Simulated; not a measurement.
Step 1 of the relaxation of Be on the Al site in wurtzite AlN, charge −1: positions (Å) and forces (eV/Å). These are PBE, PAW (plane waves to 420 eV) values and carry that method's errors. 2×2×2 shifted k-points, no spin polarisation. The relaxation began from host sites, with small random moves. Other starts of this defect can end lower.

```
96
Lattice="9.3908 0.0000 0.0000 0.0000 10.8435 0.0000 0.0000 0.0000 10.0363" Properties=species:S:1:pos:R:3:forces:R:3 pbc="T T T"
Be     0.0183     1.8070     5.0614   -0.1478   -0.1359   -0.5512
Al     0.0215     3.5600     2.4823   -0.5526    0.6020    0.8946
Al     1.5152     0.9343     2.4821    0.4632   -0.4178    1.5603
Al     1.5591     4.4587     5.0100   -0.9371    0.3768   -0.2184
N     -0.0526     1.7792     1.9073    0.7241    0.4732   -1.3762
N     -0.0106     3.6395     4.3563    0.1235   -0.3075    0.7614
N      1.5438     0.9596     4.4135    0.1593   -0.5456    0.1340
N      1.5605     4.5107     1.8988    0.2868    0.0184   -0.3954
Al    -0.0078     1.8116    10.0237    0.0811   -0.0804    0.0728
Al     0.0592     3.6061     7.5182   -1.0011   -0.5182   -0.8587
Al     1.5229     0.9450     7.5234    0.5574    0.3251   -1.1872
Al     1.5579     4.5181    10.0171    0.1585   -0.0770    0.1874
N     -0.0080     1.8203     6.8609    0.2656    0.0867    0.7221
N     -0.0072     3.6185     9.4242    0.2762   -0.0288    0.2160
N      1.5726     0.8990     9.4299   -0.2803    0.2200    0.0846
N      1.6182     4.4961     6.9361   -0.8472    0.9020   -0.0873
Al    -0.0073     7.2319     5.0087    0.2396    0.1469   -0.4390
Al     0.0033     9.0361     2.4868   -0.0274    0.2865    0.3782
Al     1.5723     6.3202     2.4934   -0.1579   -0.1746    0.2130
Al     1.5989     9.9088     5.0429   -0.8643    2.0988   -0.9285
N      0.0090     7.2288     1.9006   -0.1579   -0.0147   -0.0754
N     -0.0410     9.0776     4.4244    1.4773   -1.4101   -0.3642
N      1.5697     6.3211     4.4033   -0.0487    0.0871    0.2848
N      1.5597     9.9465     1.8979   -0.0081   -0.1276   -0.2994
Al     0.0069     7.2285    10.0167   -0.1261   -0.1003    0.1770
Al    -0.0078     9.0393     7.5101   -0.0451    0.5803   -0.2864
Al     1.5566     6.3282     7.5138    0.3908   -0.2859   -0.1591
Al     1.5630     9.9417    10.0139    0.0505   -0.0360    0.2298
N     -0.0006     7.2331     6.9109    0.0583   -0.0040    0.2196
N     -0.0064     9.0302     9.4297    0.0910    0.0347   -0.2238
N      1.5736     6.3247     9.4309   -0.1677    0.0895   -0.0921
N      1.5825     9.9972     6.9223   -0.3035   -1.1650    0.5974
Al     3.1800     1.8406     5.0082   -1.5853   -0.9322   -0.4857
Al     3.1325     3.6074     2.4901   -0.3072   -0.0653    0.5181
Al     4.7036     0.9049     2.4987   -0.3414   -0.0595    0.2773
Al     4.6951     4.5155     4.9957   -0.1231    0.0537    0.5040
N      3.1225     1.8027     1.9002    0.0907    0.1915   -0.3338
N      3.1153     3.6341     4.4645    0.9213    0.0535   -1.2684
N      4.6981     0.8965     4.4147    0.2567    0.2485   -0.4335
N      4.6871     4.5166     1.9038    0.1036    0.0688   -0.0544
Al     3.1318     1.8052    10.0138    0.1251    0.0831    0.1874
Al     3.1303     3.6221     7.5182    0.7310   -0.5328   -0.2246
Al     4.6946     0.8953     7.5166   -0.1973    0.4392   -0.4033
Al     4.6941     4.5212    10.0141    0.0400   -0.0838    0.0244
N      3.1483     1.8322     6.8674   -0.2535   -0.2931    1.5487
N      3.1289     3.6218     9.4228   -0.0397   -0.1019    0.1910
N      4.6972     0.9059     9.4195   -0.0726   -0.1135    0.3252
N      4.7004     4.5194     6.9262   -0.0873    0.4192   -0.0414
Al     3.1338     7.2214     5.0011   -0.2553    0.0176    0.0576
Al     3.1240     9.0365     2.4887   -0.0109    0.3698    0.1962
Al     4.6940     6.3180     2.5002    0.0104    0.1925   -0.0372
Al     4.6966     9.9423     5.0128    0.1779    0.2242   -0.1665
N      3.1341     7.2371     1.8996    0.0590   -0.2090   -0.1025
N      3.1244     9.0311     4.4142    0.3366   -0.3420   -0.0950
N      4.6865     6.3268     4.4102    0.2383   -0.0596   -0.0913
N      4.6938     9.9487     1.9004    0.0793   -0.2909   -0.1316
Al     3.1383     7.2319    10.0196   -0.0027   -0.0183    0.0095
Al     3.1294     9.0449     7.5157    0.0415    0.1471   -0.1128
Al     4.7005     6.3252     7.5060    0.0115   -0.1585    0.0040
Al     4.7032     9.9439    10.0205   -0.2598    0.1012    0.0801
N      3.1363     7.2285     6.9256   -0.1894    0.1353   -0.0612
N      3.1226     9.0321     9.4255    0.1672    0.0668    0.0663
N      4.6998     6.3265     9.4202    0.0158    0.1016    0.1759
N      4.7030     9.9445     6.9201   -0.3176   -0.4367    0.1432
Al     6.2877     1.8385     4.9609    0.3309   -1.0077    1.0801
Al     6.2600     3.6234     2.4942    0.1973   -0.2195    0.3608
Al     7.8163     0.8987     2.4361   -0.0598   -0.0496    2.3275
Al     7.8261     4.5528     4.9553    0.8731   -1.3946    0.7152
N      6.2634     1.7995     1.8971   -0.3698    0.4306   -0.2154
N      6.2623     3.6276     4.4683   -0.4211    0.5325   -1.4249
N      7.8300     0.9473     4.4507    0.6147   -0.4305   -1.0037
N      7.8197     4.5223     1.8954    0.0881   -0.0317   -0.1146
Al     6.2623     1.8150    10.0266   -0.2065    0.0372   -0.3027
Al     6.2552     3.6189     7.5075    0.1184   -0.7489   -0.2256
Al     7.8781     0.9014     7.5425   -0.9664    0.9028   -1.4155
Al     7.8313     4.5217    10.0164   -0.2685   -0.0643    0.0838
N      6.2025     1.7920     6.9207    1.0652    0.3619    0.2171
N      6.2580     3.6219     9.4325    0.0333    0.0130    0.0883
N      7.8213     0.9078     9.4346    0.1760   -0.2052    0.2437
N      7.8290     4.4588     6.9103    0.3928    1.3304    0.1451
Al     6.2517     7.2294     5.0025    0.1041    0.3230   -0.0762
Al     6.2672     9.0314     2.4986   -0.1230    0.3279    0.1811
Al     7.8187     6.3288     2.4998    0.3591   -0.2047   -0.0314
Al     7.8825     9.9590     5.0061   -1.4987    1.6325   -0.1918
N      6.2680     7.2320     1.8968   -0.2012   -0.1379    0.0522
N      6.2541     9.0397     4.4045    0.2097   -0.2481    0.1013
N      7.8247     6.3300     4.4174   -0.2728    0.5999   -0.2597
N      7.8264     9.9433     1.8924   -0.0524   -0.4574   -0.3167
Al     6.2666     7.2287    10.0291   -0.1294    0.0438   -0.1636
Al     6.2541     9.0307     7.5105    0.1903    0.4320   -0.2024
Al     7.8313     6.3233     7.5067   -0.1985   -0.7210   -0.1665
Al     7.8278     9.9325    10.0177   -0.1630    0.1408    0.0746
N      6.2668     7.2343     6.9152   -0.0248   -0.1334    0.0455
N      6.2527     9.0406     9.4269    0.1802   -0.2042   -0.0059
N      7.8180     6.3255     9.4232    0.2897    0.1634   -0.0242
N      7.7929     9.9824     6.8921    0.6399   -1.1286    0.9680
```

The cell's energy here lies 1.36 eV above the relaxed end, reached after 4 steps.
